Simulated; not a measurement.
**Cd(Se,Te): Cd₈Se₅Te₃**

A 32-atom cell of Cd(Se,Te) started in the zinc blende structure, site fractions Se 0.625, Te 0.375, short-range order -0.02 among the nearest mixed sites (0 is random, a negative value favours unlike neighbours), space group P1 at the end.

The mixing enthalpy is taken against the end members in the zinc blende type (which need not be the stable form of CdSe), relaxed in the same cell and mesh.

All values below come from PBE (plane waves to 420 eV, PAW). No spin–orbit coupling; with elements this heavy it can move edges by tenths of an eV. Its k-point mesh 3×3×3, Fermi–Dirac width 0.01 eV.

- volume per atom = 32.03 Å³
- Cd–Se bonds = 2.699 Å on average, from 2.671 to 2.719 (40)
- Cd–Te bonds = 2.842 Å on average, from 2.823 to 2.859 (24)
- mixing enthalpy per site of the mixed sublattice = 18 meV
- departure of the mean lattice parameter from Vegard's line = under 0.15 %, inside the noise of the relaxations
- PBE gap over the mesh and listed points off it = 0.40 eV
- gap bowing from this cell (PBE) = 0.6 eV

```xyz
32
Lattice="-6.3495 6.3556 6.3509 6.3495 -6.3549 6.3502 6.3492 6.3545 -6.3502" Properties=species:S:1:pos:R:3 pbc="T T T"
Cd     6.4248     3.2621    -3.2592
Cd     6.5045    -0.0002     0.0014
Cd     6.4320    -3.2683     3.1102
Cd     3.2854     6.4388    -3.2767
Cd     0.0069    -0.1496    -0.0040
Cd     3.2608     3.2510     0.0904
Cd     3.2135    -0.0129     3.3550
Cd     6.3235     3.1606     3.1567
Cd     3.0332    -3.1722     6.3345
Cd    -0.0256     6.5045     0.0008
Cd    -0.0218     3.1937     3.3437
Cd     3.0829     6.2759     3.0763
Cd    -0.0273     0.0005     6.3490
Cd     3.1848     3.1794     6.3665
Cd    -3.3437     6.3630     3.2044
Cd    -3.2352     3.1045     6.2635
Se     1.5360    -1.5642     4.7829
Se     7.9379     1.6102     1.6139
Te     1.6293     4.8342    -1.6103
Se    -1.5908     1.5628     4.7859
Te     1.5837     1.5658     1.6531
Se     4.8120     4.7977     1.6187
Se     4.7599     1.6627     4.7833
Se    -4.8082     4.6919     4.7380
Te    -1.6259     4.7848     1.6083
Se     1.5891     7.9697     1.5672
Se     1.6383     4.7449     4.7851
Te     4.7171    -4.8293     4.7440
Se     1.5930     1.5600     7.8614
Se     4.7588     4.7408    -4.7812
Te     4.8054     1.6051    -1.6143
Te     4.7557    -1.6053     1.5625
```
